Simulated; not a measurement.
Subject: the reaction energy. Reaction: MgC16 (C2/m) → 10 C (graphite) + MgC6 (P6/mmm). A negative value means that the right-hand side lies lower.

C (graphite, P6₃/mmc), 4 atoms in the cell, k-point mesh 18×18×6 on the run's own vectors. Conventional cell: a = b = 2.4650 Å, c = 6.7419 Å, α = β = 90.00°, γ = 120.00°.

MgC6 (P6/mmm), 7 atoms in the cell; this is a structure built by hand that this text hasn't matched to a measured one, k-point mesh 10×10×10 on the run's own vectors.
```
CELL_PARAMETERS angstrom
      3.83470     0.00000     0.00000
      0.00000     3.76623     2.17445
      0.00000    -3.76623     2.17445
ATOMIC_POSITIONS crystal
  C  0.00000 0.00410 0.00410
  C  0.00000 0.66915 0.00409
  C  0.00000 0.33422 0.66915
  C  0.00000 0.00409 0.66915
  C  0.00000 0.66915 0.33422
  C  0.00000 0.33422 0.33422
  Mg 0.50000 0.66929 0.66929
```

MgC16 (C2/m), 17 atoms in the cell; this is a structure built by hand that this text hasn't matched to a measured one, k-point mesh 8×8×5 on the run's own vectors.
```yaml
crystal:
  lattice:
    - [-4.28152, 2.48432, -0.42798]
    - [-4.28152, -2.48432, -0.42798]
    - [-0.72984, 0.00000, 6.87999]
  atoms:
    - { symbol: C, position: [0.95779, 0.95779, 0.98609] }
    - { symbol: C, position: [0.12357, 0.12357, 0.98705] }
    - { symbol: C, position: [0.95598, 0.95598, 0.53113] }
    - { symbol: C, position: [0.12177, 0.12177, 0.53022] }
    - { symbol: C, position: [0.95778, 0.45514, 0.98612] }
    - { symbol: C, position: [0.12534, 0.62268, 0.98609] }
    - { symbol: C, position: [0.95599, 0.45333, 0.53118] }
    - { symbol: C, position: [0.12354, 0.62089, 0.53115] }
    - { symbol: C, position: [0.45514, 0.95778, 0.98612] }
    - { symbol: C, position: [0.62268, 0.12534, 0.98609] }
    - { symbol: C, position: [0.45333, 0.95599, 0.53118] }
    - { symbol: C, position: [0.62089, 0.12354, 0.53115] }
    - { symbol: C, position: [0.45690, 0.45690, 0.98705] }
    - { symbol: C, position: [0.62269, 0.62269, 0.98614] }
    - { symbol: C, position: [0.45510, 0.45510, 0.53022] }
    - { symbol: C, position: [0.62088, 0.62088, 0.53118] }
    - { symbol: Mg, position: [0.78934, 0.78934, 0.25864] }
```

Plane-wave PAW calculations with the program, its default PAW set, cutoff 420 eV, 500 eV for r2SCAN. The structures are at rest with PBE+D3(BJ); other levels are single points on them, but for the rows marked own geometry. Neutral cells; Fermi-Dirac smearing of at most 0.05 eV in the solids, energies taken to zero width. The lattices are those relaxed with PBE+D3(BJ), so at other levels the solids can be strained, which adds to the spread. Larger cells are relaxed on a coarser mesh till forces fall under 0.03 eV/Å, which some starts already meet. A dispersion term (D3(BJ), or D4 for r2SCAN) was computed beside these levels and is taken off wherever the name lacks it. Nuclei at rest; no vibrational terms. The structures are the rest points that the relaxations reached, not proven lowest.

Levels: PBE, PBE+D3(BJ), LDA, r2SCAN, r2SCAN+D4, r2SCAN+D4 (own geometry).

Q: At which levels does the right-hand side lie lower?

A: too close to call: PBE (-0.01), r2SCAN (0.04), r2SCAN+D4 (-0.03), r2SCAN+D4 (own geometry) (-0.04); downhill: PBE+D3(BJ) (-0.21); uphill: LDA (0.07) (values in eV; within 0.05 eV of zero counts as too close to call). The levels shown span 0.28 eV, from PBE+D3(BJ) (-0.21) to LDA (0.07). They disagree on the sign.
